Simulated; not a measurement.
# AlRu: response to strain

Start from AlRu in the CsCl type structure (space group Pm-3m, No. 221; relaxed with 0.1 eV smearing).

```
CELL_PARAMETERS angstrom
      2.95452     0.00000     0.00000
      0.00000     2.95452     0.00000
      0.00000     0.00000     2.95452
ATOMIC_POSITIONS crystal
  Al 0.50000 0.50000 0.50000
  Ru 0.00000 0.00000 0.00000
```

Strains are applied to the cell and any free atomic positions relax.

The values are results of DFT with LDA, PAW potentials and a 420 eV plane-wave cutoff, scalar-relativistic without spin-orbit coupling, not measurements.

Candidates:
(a) isotropic strain −1.50 %
(b) isotropic strain −3.00 %
(c) isotropic strain −1.00 %
(d) isotropic strain +0.50 %

Notes on the quantities. energy relative to the base: free energy F.

Question: Order them by energy relative to the base, lowest first.

Answer: (d) isotropic strain +0.50 % (+2.1 meV/atom), (c) isotropic strain −1.00 % (+8.7 meV/atom), (a) isotropic strain −1.50 % (+20 meV/atom), (b) isotropic strain −3.00 % (+83 meV/atom)

Stability against distortions was not tested. The final runs are not spin-polarised.
